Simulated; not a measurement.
Structure of amorphous Si16La2O35 on rock-salt TiN (001) (periodic cell): The frame is taken from a snapshot of dynamics held at 1440 K (mean kinetic temperature of the stretch 1386 K), run with the CHGNet potential and a short-range wall. O and N atoms were pushed apart under 1.9 Å during the dynamics, to hinder bonds among them. The film was packed at a set density and make-up, and crystal atoms are held in the hot stages. The stretch lasted under a few ps.

```xyz
117
Lattice="8.4938 0.0000 0.0000 0.0000 8.4938 0.0000 0.0000 0.0000 19.2575" Properties=species:S:1:pos:R:3 pbc="T T T"
N      2.0782     8.3994     0.3285
N      0.1265     1.8747     0.1944
N      2.2485     3.8174    19.2477
N      0.2442     6.0226     0.2058
N      6.5605     8.2981     0.3217
N      4.5537     2.2015     0.2750
N      6.4437     4.0863     0.1427
N      4.3912     6.1666     0.2634
N      1.9634     2.0950     2.2563
N      8.4783     0.0113     2.4156
N      2.0409     6.3103     2.4604
N      8.4702     4.1533     2.4969
N      6.2267     2.0091     2.4744
N      4.3552     8.1634     2.4464
N      6.3267     6.1967     2.5385
N      4.0718     4.1369     2.2209
N      1.8150     0.0362     4.6900
N      8.4385     2.1072     4.6228
N      2.0379     4.2519     4.4655
N      0.0023     6.3902     4.6367
N      6.3679     8.2945     4.6923
N      4.0867     2.0976     4.6338
N      6.3550     4.0292     4.6333
N      4.1198     6.4542     4.6417
N      1.8396     1.9476     6.7859
N      8.2947     8.3311     6.6760
N      1.7020     6.2290     6.5976
N      8.3331     4.0312     6.6800
N      6.0609     1.9314     6.6300
N      3.8217     8.2838     6.4108
N      6.0936     6.0352     7.4593
N      4.1754     4.1701     6.4992
Ti     0.1122     8.3200     0.3218
Ti     2.1048     1.9251    19.2221
Ti     0.0833     4.0232     0.3671
Ti     2.2548     6.4795     0.1690
Ti     4.4801     0.0078    19.2497
Ti     6.5224     1.9041     0.5259
Ti     4.3448     4.1011     0.2203
Ti     6.4463     6.1036     0.3949
Ti     8.4509     1.9621     2.5174
Ti     2.1721     8.4514     2.3131
Ti     8.4105     6.3034     2.7981
Ti     2.2240     4.2312     2.2139
Ti     4.1890     2.1374     2.0420
Ti     6.2598     8.0832     2.3540
Ti     4.3290     6.0751     2.3731
Ti     6.1834     4.0239     2.5534
Ti     0.0423     0.0567     4.6802
Ti     2.0089     2.1557     4.5900
Ti     0.0238     4.1677     4.5941
Ti     1.9893     6.3108     4.5053
Ti     4.2082     8.4201     4.3550
Ti     6.4619     1.9234     4.4911
Ti     4.1537     3.9840     4.3547
Ti     6.0011     5.9767     4.6504
Ti     8.2984     1.9194     6.8365
Ti     1.9730     8.3961     6.6427
Ti     8.2056     6.0084     6.7614
Ti     1.9964     4.0560     6.6132
Ti     3.9956     1.9176     6.8067
Ti     5.9057     8.4935     6.6775
Ti     4.0307     6.4085     6.8091
Ti     6.1522     3.9375     6.8724
Si     8.0360     1.7209    10.8775
Si     7.6802     6.9432    16.4915
Si     6.4692     0.2798    14.4599
Si     1.1040     4.1484    10.0012
Si     3.0057     5.9007    11.0548
Si     8.4605     1.5018    17.7295
Si     1.9021     6.3085    15.9086
Si     2.6367     7.5542    13.3904
Si     0.3439     7.2979    11.5286
Si     5.6274     6.3415     9.0448
Si     6.8295     5.5452    10.7117
Si     4.5140     1.2501    12.4309
Si     5.4352     1.8464    16.7574
Si     5.2340     1.0606     9.7172
Si     8.1005     2.6128    13.7655
Si     5.4686     4.3358    13.2328
La     4.7794     5.6112    16.3984
La     2.7770     2.4630    15.6017
O      1.1606     7.0599    12.9740
O      6.8975     3.8471    14.0674
O      8.2950     4.8758    10.5837
O      4.1362     1.2794    17.3904
O      7.5603     2.6473    12.2092
O      2.6494     7.4243    14.9993
O      2.2796     4.3322    11.1929
O      4.2622     1.0979    10.8739
O      5.8362     4.9476    11.7000
O      0.3771     5.8908    16.1195
O      4.7388     5.3553    14.1520
O      0.4381     2.6925     9.9061
O      1.6311     6.7992    10.5731
O      8.4669     8.3163    17.2607
O      6.6202     6.4424    17.6092
O      5.3557     0.9221    15.3424
O      3.5285     6.6461    12.2943
O      6.7846     1.6955    17.4267
O      6.8431     1.5089    10.0053
O      1.8642     4.5059     8.7182
O      5.7437     0.3512    13.0544
O      1.5684     1.9228    17.3294
O      3.1392     0.6292    13.0317
O      1.1266     2.9389    14.0712
O      5.6236     8.1890     8.9759
O      4.6422     2.8771    12.8008
O      4.4176     1.7718     8.5711
O      4.1587     6.0961     9.8595
O      2.2972     6.6345    17.4760
O      5.0166     3.4175    16.5648
O      7.7932     1.2737    14.6547
O      7.3529     6.7964    11.6427
O      2.6831     4.9145    15.7777
O      0.5278     0.5293    11.4050
O      7.0692     7.3550    15.1551
```

Calculation: PBE, scalar-relativistic without spin-orbit coupling (plane waves to 420 eV, PAW). Sampling: a 2×2×1 Γ-centred mesh; Fermi-Dirac width 0.1 eV; no spin polarisation.

### Question
What static pressure (without the ions' kinetic part) does the frame have on this sampling and cutoff?

### Answer
4.25 GPa

### Question
Predict the force on each atom.

### Answer

| atom | Fx | Fy | Fz |
|---|---|---|---|
| N1 | 2.13 | -0.07 | -0.87 |
| N2 | -1.40 | 0.62 | -1.20 |
| N3 | -0.07 | 2.40 | 0.97 |
| N4 | -0.74 | 0.80 | 0.70 |
| N5 | -1.53 | 0.02 | 0.21 |
| N6 | -0.54 | -2.17 | -1.59 |
| N7 | 0.84 | -0.19 | 1.19 |
| N8 | -0.25 | 1.12 | -0.96 |
| N9 | 1.69 | -0.49 | 0.18 |
| N10 | 0.32 | -2.19 | 0.46 |
| N11 | 0.62 | 0.25 | -1.19 |
| N12 | -0.28 | 0.09 | -1.04 |
| N13 | 1.05 | -1.30 | -0.41 |
| N14 | -1.82 | 1.71 | -2.42 |
| N15 | 0.79 | -2.10 | -0.09 |
| N16 | 3.27 | -1.24 | 0.68 |
| N17 | 5.09 | -0.95 | -1.28 |
| N18 | 0.10 | -0.80 | 0.44 |
| N19 | 0.75 | -0.72 | 0.47 |
| N20 | -2.43 | -1.32 | 1.84 |
| N21 | -1.93 | -0.13 | -0.70 |
| N22 | 0.51 | -1.87 | -0.83 |
| N23 | -0.97 | -0.13 | 0.42 |
| N24 | -0.51 | -2.36 | 0.05 |
| N25 | 1.37 | 0.46 | 0.06 |
| N26 | -0.29 | 0.76 | 1.24 |
| N27 | 2.14 | 0.52 | 0.96 |
| N28 | -0.67 | 0.15 | 1.00 |
| N29 | 1.68 | -0.04 | 0.59 |
| N30 | 3.26 | 1.69 | 2.41 |
| N31 | -0.31 | 0.16 | -0.51 |
| N32 | -0.78 | -0.39 | 0.98 |
| Ti33 | -1.60 | -2.53 | 1.95 |
| Ti34 | 1.77 | 0.21 | 2.18 |
| Ti35 | -0.27 | 2.02 | 0.86 |
| Ti36 | -0.77 | -1.66 | -0.73 |
| Ti37 | -0.54 | -0.18 | 1.94 |
| Ti38 | -0.73 | 0.48 | -0.78 |
| Ti39 | -0.21 | 0.40 | 0.32 |
| Ti40 | 0.80 | 0.54 | -0.97 |
| Ti41 | 0.22 | 1.09 | -0.68 |
| Ti42 | -0.09 | -0.16 | 1.45 |
| Ti43 | 0.50 | -0.42 | -4.56 |
| Ti44 | -3.78 | -0.92 | 1.07 |
| Ti45 | -0.95 | -1.87 | 4.63 |
| Ti46 | 1.58 | 3.57 | 1.50 |
| Ti47 | -1.78 | 2.17 | 0.07 |
| Ti48 | 1.42 | 1.91 | -1.37 |
| Ti49 | -4.67 | -1.08 | -0.91 |
| Ti50 | -0.42 | -0.67 | -0.66 |
| Ti51 | -1.15 | -0.63 | -0.72 |
| Ti52 | 1.78 | -0.42 | 1.38 |
| Ti53 | -0.65 | 1.32 | 1.61 |
| Ti54 | -2.29 | 1.11 | 1.15 |
| Ti55 | -1.25 | 0.89 | 1.92 |
| Ti56 | 2.63 | 2.34 | -0.48 |
| Ti57 | 0.61 | 0.29 | -1.93 |
| Ti58 | -2.79 | -0.31 | 0.07 |
| Ti59 | 1.98 | 1.68 | -2.08 |
| Ti60 | 0.22 | 1.21 | 2.10 |
| Ti61 | -0.82 | 1.22 | -1.58 |
| Ti62 | 2.15 | -0.71 | -0.73 |
| Ti63 | -1.79 | -2.64 | -2.31 |
| Ti64 | -0.50 | 0.09 | -3.04 |
| Si65 | 5.02 | 2.79 | 3.74 |
| Si66 | 3.11 | 0.36 | 5.40 |
| Si67 | 3.13 | -0.17 | 0.57 |
| Si68 | 1.40 | -0.92 | 1.47 |
| Si69 | -3.20 | -2.42 | -4.19 |
| Si70 | -0.27 | -1.23 | -1.84 |
| Si71 | 0.50 | -2.09 | 3.89 |
| Si72 | 0.45 | 0.42 | -2.85 |
| Si73 | 4.98 | 2.50 | 0.56 |
| Si74 | -0.97 | 2.61 | 1.17 |
| Si75 | 3.04 | 0.47 | -0.30 |
| Si76 | -0.28 | 2.14 | 2.04 |
| Si77 | -2.60 | 1.36 | -2.51 |
| Si78 | 3.79 | 0.28 | -3.86 |
| Si79 | -1.35 | 3.24 | -0.71 |
| Si80 | 2.91 | -2.71 | -1.02 |
| La81 | -0.24 | 0.66 | 0.02 |
| La82 | -0.08 | 1.42 | -2.28 |
| O83 | -1.52 | 0.57 | 0.92 |
| O84 | -0.39 | -0.17 | 0.55 |
| O85 | -1.57 | 0.91 | -0.48 |
| O86 | -2.18 | -2.99 | 1.21 |
| O87 | 1.22 | -2.46 | -1.52 |
| O88 | 0.44 | 0.76 | -0.17 |
| O89 | 1.34 | 1.98 | 0.30 |
| O90 | -1.60 | -0.45 | 2.97 |
| O91 | -3.09 | -2.81 | 3.25 |
| O92 | -2.18 | 0.51 | -0.87 |
| O93 | -0.16 | 0.40 | 0.41 |
| O94 | 0.43 | -2.20 | -0.24 |
| O95 | -0.52 | 0.13 | -0.50 |
| O96 | -0.19 | 0.50 | 0.13 |
| O97 | 0.24 | -0.22 | -1.59 |
| O98 | -1.65 | 1.44 | 2.11 |
| O99 | 1.27 | 1.79 | 3.65 |
| O100 | 5.07 | 0.19 | 2.14 |
| O101 | -6.35 | -1.11 | -2.79 |
| O102 | 0.72 | 0.31 | -3.46 |
| O103 | 0.20 | -0.66 | -2.03 |
| O104 | -2.83 | -0.44 | -0.40 |
| O105 | -0.95 | -1.03 | 1.76 |
| O106 | 0.23 | -0.07 | 0.49 |
| O107 | 0.33 | -4.24 | -0.73 |
| O108 | -0.01 | -0.61 | 0.74 |
| O109 | -0.63 | 1.53 | 0.43 |
| O110 | 0.00 | -0.03 | -1.01 |
| O111 | 1.40 | 0.81 | -0.04 |
| O112 | 0.03 | -0.66 | -0.50 |
| O113 | -0.85 | -1.24 | -0.60 |
| O114 | -0.40 | 1.92 | 0.10 |
| O115 | -0.04 | -1.69 | -1.03 |
| O116 | -1.60 | -2.04 | -0.42 |
| O117 | -3.26 | 2.00 | -4.46 |
(forces in eV/Å)
